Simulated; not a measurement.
# A computed series for CsSnI3: response to strain

The reference is CsSnI$_{3}$ in the cubic perovskite structure (space group Pm-3m, No. 221; a = 6.0305 Å). Axes: x, y, z lie along the cube axes.

Strains are applied to the cell and any free atomic positions relax.

All numbers come from LDA/PAW, scalar-relativistic without spin-orbit coupling.

Notes on the quantities. energy relative to the base: free energy F; pressure: mean of the normal stresses, compression positive.

| variant | energy relative to the base | pressure | shortest interatomic distance |
|---|---|---|---|
| base | 0 meV/atom | 0.0 GPa | 3.015 Å |
| uniaxial strain ε_zz = −3.00 % | +7.3 meV/atom | ? | 2.925 Å |
| uniaxial strain ε_zz = −2.40 % | +4.6 meV/atom | ? | 2.943 Å |
| uniaxial strain ε_zz = −1.80 % | +2.5 meV/atom | 0.4 GPa | 2.961 Å |
| uniaxial strain ε_zz = −1.20 % | +1.1 meV/atom | 0.3 GPa | 2.979 Å |
| uniaxial strain ε_zz = −0.60 % | +0.3 meV/atom | 0.1 GPa | 2.997 Å |

Question: What belongs in the blanks?

Answer: 
- uniaxial strain ε_zz = −3.00 %, pressure: 0.7 GPa
- uniaxial strain ε_zz = −2.40 %, pressure: 0.6 GPa

No phonon test of stability was made. The final runs are not spin-polarised. Many cubic perovskites are stable only at high temperature; tilts and polar distortions were not tested.
